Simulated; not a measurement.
Antifluorite Rb2S was calculated with PBE-D3(BJ) (PAW).

Settings: plane-wave cutoff 520 eV, 8×8×8 k mesh, Fermi–Dirac smearing 0.01 eV, scalar-relativistic PAW data made under PBE.

Computed points:

```csv
V (Å³/atom),E − E_lowest (meV/atom),P (GPa)
35.873,8.39,1.241
36.636,3.59,0.782
37.400,0.87,0.370
38.163,0.00,0.000
38.926,0.80,-0.331
39.689,3.10,-0.629
40.453,6.75,-0.896
```

### Question
Fit the third-order Birch–Murnaghan equation and give B0 and B′.

### Answer
V0 = 38.164 Å³/atom, B0 = 17.5 GPa, B′ = 4.4 (fit to the energies at full precision).

It cost very roughly 24 core-seconds of CPU time.
